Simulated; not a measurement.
## Step by step: energy change on adding C to slab B from C (graphite)

We look at the energy change on adding C to slab B from C (graphite). Reaction: cell B + C (graphite) → cell A. The sign is products less reactants.

A: a slab of Au (fcc, Fm-3m) cut along (111), 37 atoms, hexagonal cell of 8.70 Å (65.6 Å²), symmetry P3m1 within 0.02 Å, 8.2 Å thick under 16 Å of vacuum, in-plane vectors held at the crystal's; planes from bottom to top: Au9 × 4 | C, its two faces unlike (dipole correction applied); added, foreign or displaced atoms, above the top plane: C bound to 3 Au at 2.00 Å; against B it holds C more, on a cell with nine atoms a plane. Spin state of A with PBE: run without spin.

B: a slab of Au (fcc, Fm-3m) cut along (111), 36 atoms, hexagonal cell of 8.70 Å (65.6 Å²), symmetry P-3m1 within 0.02 Å, 7.1 Å thick under 16 Å of vacuum, in-plane vectors held at the crystal's; planes from bottom to top: Au9 × 4; all atoms within 0.5 Å of the crystal's sites, so no reconstruction; spin state with PBE: run without spin.

The program with PAW potentials; structures come from PBE+D3(BJ) relaxations, nuclei static, no net charge. The program runs with its default PAW set. Other levels take these structures. The lattices are those relaxed with PBE+D3(BJ), so at other levels the solids can be strained, which adds to the spread. Larger cells are relaxed from a start prepared with the learned potential CHGNet, on a coarser mesh till forces fall under 0.03 eV/Å, which some starts already meet. The r2SCAN runs included a D4 dispersion term, which is taken off here; RPBE was run without one. The runs are scalar-relativistic, without spin-orbit coupling. Cell A has symmetry P3m1 within 0.02 Å and got no random move, so less symmetric positions, which may lie lower, weren't tried.

Total energies of the cells in eV, at zero smearing width. They compare only within one column; the weights balance every element.

```json
[
 {"cell": "A: Au(111) slab with C", "atoms": "37", "weight": "+1", "r2SCAN": "-474127.48542", "RPBE": "-474129.51051"},
 {"cell": "B: Au(111) slab", "atoms": "36", "weight": "−1", "r2SCAN": "-473879.01039", "RPBE": "-473880.46227"},
 {"cell": "C (graphite)", "atoms": "4", "weight": "−1/4", "r2SCAN": "-1006.66207", "RPBE": "-1008.87576"}
]
```

r2SCAN: (-474127.48542) − (-473879.01039) − 1/4 × (-1006.66207) = 3.190 eV.

RPBE: (-474129.51051) − (-473880.46227) − 1/4 × (-1008.87576) = 3.171 eV.

What follows from the r2SCAN value: Per mole of the reaction as written, 3.190 eV × 96.485 = 307.8 kJ.
